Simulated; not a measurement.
Cell and atoms of amorphous Ge$_{12}$N$_{12}$Te$_{36}$:

```xyz
60
Lattice="10.8093 0.3178 -0.0887 0.3178 12.1697 0.2464 -0.0887 0.2464 11.9427" Properties=species:S:1:pos:R:3 pbc="T T T"
Ge     0.4587     1.9950     0.8596
Ge     6.1279    10.8166     6.3844
Ge     4.0668     9.7583     4.8289
Ge    10.1328    11.5476    10.4809
Ge     1.3031     1.0058     3.5700
Ge     6.1832     3.0679     3.1166
Ge     6.6667     2.1804     6.2358
Ge     4.4191     0.8300     4.1298
Ge     5.1670     7.6807     7.3521
Ge     9.2736     4.3880     2.4918
Ge     8.4014     2.0867     0.9383
Ge     1.8964     9.7018    11.5120
N      7.9437     2.9248     2.5431
N      5.1282     9.2440     6.3101
N      1.0848     2.6281     2.5281
N      1.8591    11.9680     2.4538
N     10.6075     1.3668     4.5745
N      9.9183     1.0370     1.1231
N      5.7796     1.9940     4.6060
N      8.4216     1.8574     5.7163
N      2.7156     1.2275     4.7917
N      0.6039    11.0360    11.9498
N      9.6763     3.5484     0.5463
N      5.2579    11.2746     4.7465
Te     7.9209    10.4524    11.7123
Te     8.2760     8.4014     3.9352
Te     4.5294     1.5940     1.6193
Te     5.4473     5.5504     3.4876
Te     3.0680     6.4178     5.8670
Te     6.6622     4.5367     7.3397
Te     6.9766    10.7239     2.4107
Te     0.8334     2.4506     8.0768
Te     9.1017     1.9928     9.4358
Te     8.8450     0.3711     4.2561
Te     1.7586     6.3266     8.4746
Te     8.7660    10.3419     6.3508
Te     1.6797     8.0100     2.1149
Te     7.7857     7.7315     8.2899
Te    10.0702     3.1137     5.5702
Te     2.1657     2.0610    10.8183
Te     1.4891     9.9430     5.3377
Te     5.2320     8.7729     9.9531
Te     2.5960     4.0223     2.5998
Te     0.5229     9.0343     9.1076
Te     5.4947     4.6643    11.2823
Te     4.4122     8.7893     2.4370
Te     2.1948    10.9454     7.8773
Te     5.3160     0.5851     7.8765
Te     9.2331     4.8960    10.7295
Te     3.7371    11.5404    10.7269
Te    10.9856    11.3887     1.8762
Te     9.1747     6.4278     6.0839
Te     0.8020     6.0345     4.0421
Te     7.5114     6.5684     1.7060
Te     6.6570     1.6290    11.0366
Te     2.6632     3.1665     5.6430
Te     1.0925     5.6071    11.2771
Te     3.8590     6.9570    11.6780
Te     4.3706     3.7247     8.8745
Te     9.6263     8.0309    11.7536
```

All values below come from PBE-D3(BJ), scalar-relativistic without spin-orbit coupling, PAW (unnamed code default set, large-core Te) (plane waves to 420 eV).

The cell was made by melting and quenching with the CHGNet potential and then relaxed with DFT. N atoms were pushed apart under 1.9 Å during the dynamics, to hinder bonds among them. The hot cell started wider than the set density and was brought back towards it in steps. It is the lowest in DFT energy of 3 quenches. It is a model cell: composition and starting density were chosen by hand, and all elements were melted together. The geometry includes D3(BJ) dispersion. Its density started from a set value of 5.63 and ended at 5.96 g/cm³. The simulated quench (nominally 150 K/ps over its main leg) is rapid and tends to freeze in more defects than a deposited or slowly cooled glass has. A cell of this size samples the disorder only roughly. Volume and shape were free in the relaxation. On a 2×2×2 Γ-centred mesh force components of up to 0.24 eV/Å stay, since the relaxation ran on one k-point at (1/4, 1/4, 1/4).

Cut-offs for bonds: Ge-Ge 2.81 Å, Ge-N 2.34 Å, Ge-Te 3.02 Å, N-N 1.70 Å, N-Te 2.32 Å, Te-Te 3.23 Å. Two Ge or Te atoms that share two N atoms don't count as bonded, nor two that share one unless they lie closer than Ge-Ge 2.57 Å, Ge-Te 2.76 Å, Te-Te 2.95 Å.

Give the coordination numbers, mean bond lengths and angles.


```
Property                                                                                                                  Result
---------------------------------  ---------------------------------------------------------------------------------------------
Mean coordination of Ge by N          2.17 (3 with 1, 5 with 2, 3 with 3, 1 with 4); 21 close contacts or bonds to Ge/Te besides
Mean coordination of N                                                                      3.00 (1 with 2, 10 with 3, 1 with 4)
Mean coordination of Te by N         0.28 (30 with 0, 3 with 1, 2 with 2, 1 with 3); 93 close contacts or bonds to Ge/Te besides
Mean Te-Te bond                                                                             2.991 Å (spread 0.121 Å, 36 counted)
Mean Ge-N bond                                                                              1.902 Å (spread 0.068 Å, 26 counted)
Mean Ge-Te bond                                                                             2.732 Å (spread 0.113 Å, 21 counted)
Mean N-Te bond                                                                              2.066 Å (spread 0.045 Å, 10 counted)
Bond angle at Ge                                                                                       mean 108.0°, spread 14.2°
Bond angle at N                                                                                        mean 115.2°, spread 12.6°
Bond angle at Te                                                                                       mean 103.3°, spread 28.6°
```
